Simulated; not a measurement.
# Li2ZrN2 (P-3m1, No. 164, 5 atoms in the cell; start mp-3216)

Method: PBEsol (plane waves, PAW).

Run with plane-wave cutoff 500 eV, 18×18×8 k mesh (along the axes of the cell as run), Fermi–Dirac smearing 0.05 eV, scalar-relativistic PAW data made under PBE.

Cell (relaxed at this level):

```yaml
crystal:
  lattice:
    - [3.25851, 0.00000, 0.00000]
    - [-1.62926, 2.82195, 0.00000]
    - [0.00000, 0.00000, 5.41730]
  atoms:
    - { symbol: Li, position: [0.66667, 0.33333, 0.38264] }
    - { symbol: Li, position: [0.33333, 0.66667, 0.61736] }
    - { symbol: Zr, position: [0.00000, 0.00000, 0.00000] }
    - { symbol: N, position: [0.66667, 0.33333, 0.77742] }
    - { symbol: N, position: [0.33333, 0.66667, 0.22258] }
```

```json
{
 "band_gap": "1.70 eV (on the SCF k mesh)"
}
```

Note: the relaxation could not lower the start's symmetry, so the cell can be a saddle point above a distorted one.

Spin–orbit coupling is not included.

Cost on a shared machine: around 2.5 core-minutes (rough).

A start named mp-… is a Materials Project structure, which need not be a measured phase.
